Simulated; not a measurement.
Subject: the formation energy of AlH3 (R-3c) from the elements. Reaction: Al (fcc) + 3/2 H2 (gas) → AlH3 (R-3c). Negative: the products are lower in energy. The value is per atom of the solid.

Al (fcc, Fm-3m), 1 atom in the cell, k-point mesh 26×26×26 on the run's own vectors. Conventional cell: a = 4.042 Å, b = 4.042 Å, c = 4.042 Å, α = 90.00°, β = 90.00°, γ = 90.00°.

AlH3 (R-3c), 8 atoms in the cell; this is a cell from a database of computed structures that this text hasn't matched to a measured one, k-point mesh 10×10×10 on the run's own vectors.
```
AlH3
1.0
   -2.24510     3.88863     0.00000
   -4.49020     0.00000     0.00000
   -2.24510     1.29621     3.94772
Al H
2 6
Direct
  0.00000   0.00000   0.00000
  0.50000   0.50000   0.50000
  0.25000   0.87544   0.25000
  0.75000   0.12456   0.75000
  0.87544   0.62456   0.25000
  0.12456   0.37544   0.75000
  0.62456   0.25000   0.25000
  0.37544   0.75000   0.75000
```

An isolated H2 molecule (singlet) in a box of 11 × 11 × 13 Å.

All numbers come from an electronic-structure code, plane waves with PAW, the program's default PAW set, cutoff 500 eV. The structures are at rest with PBE; other levels are single points on them. Neutral cells; Fermi-Dirac smearing of at most 0.10 eV in the solids, energies taken to zero width. The lattices are those relaxed with PBE, so at other levels the solids can be strained. A dispersion term (D3(BJ), or D4 for r2SCAN) was computed beside these levels and is taken off wherever the name lacks it. No zero-point or thermal terms. No structure search was made; lower ones may exist.

Problem. Give the value at the level r2SCAN.

Solution. -0.07 eV/atom, for Al (fcc) + 3/2 H2 (gas) → AlH3 (R-3c).
